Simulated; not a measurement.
Consider an 8-atom supercell of P in the black-P type structure (space group Cmce, No. 64; a = 3.322 Å, b = 10.195 Å, c = 4.163 Å; layered, stacked along the Cartesian y axis) at its relaxed geometry.

Method: PBE-D3(BJ), spin-orbit coupling left out.

Before the change:

```
Item       Result
--------  -------
Pressure  0.0 GPa
```

The change: a neutral P interstitial (started 1.93 Å from the nearest host atom), atoms relaxed at fixed cell, starting from a slightly rattled geometry.

### Question
What does the calculation give for the largest displacement of a host atom from its site in the perfect cell and pressure after the change?

### Answer
The largest displacement of a host atom from its site in the perfect cell comes out as 0.90 Å; the pressure goes from zero to 6.9 GPa.

In so small a cell the defect repeats every few ångströms: this is an ordered compound, not a dilute defect. Gaps under 0.05 eV, about the width of the smearing, are given as zero. The defect cell is not spin-polarised.
